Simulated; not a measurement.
Base system: CdGa$_{2}$Se$_{4}$ (space group I-4, No. 82).

```
CELL_PARAMETERS angstrom
     -2.93405     2.93405     5.48938
      2.93405    -2.93405     5.48938
      2.93405     2.93405    -5.48938
ATOMIC_POSITIONS crystal
  Se 0.39951 0.41032 0.53414
  Se 0.58968 0.12383 0.98919
  Se 0.87617 0.86537 0.46586
  Se 0.13463 0.60049 0.01081
  Ga 0.75000 0.25000 0.50000
  Ga 0.50000 0.50000 0.00000
  Cd 0.00000 0.00000 0.00000
```

Cartesian axes are those of the cell as printed.

Calculations: PBE, PAW, 420 eV (scalar-relativistic without spin-orbit coupling).

It is then changed as follows: an isotropic linear strain of +0.75 %, atoms relaxed at fixed cell.

Task: Predict the stress tensor and what it implies for the stiffness.

Result: Stress of the strained cell less that of the base (GPa, compression positive):
```
  -0.66    0.00    0.00
   0.00   -0.66    0.00
   0.00    0.00   -0.70
```

Then B = −ΔP/(ΔV/V₀) with ΔV/V₀ = 0.0227 gives secant stiffness values (nonlinear terms included at this strain): B (at held cell shape, above the free-shape value) ≈ 30 GPa.

Stability against distortions was not tested.
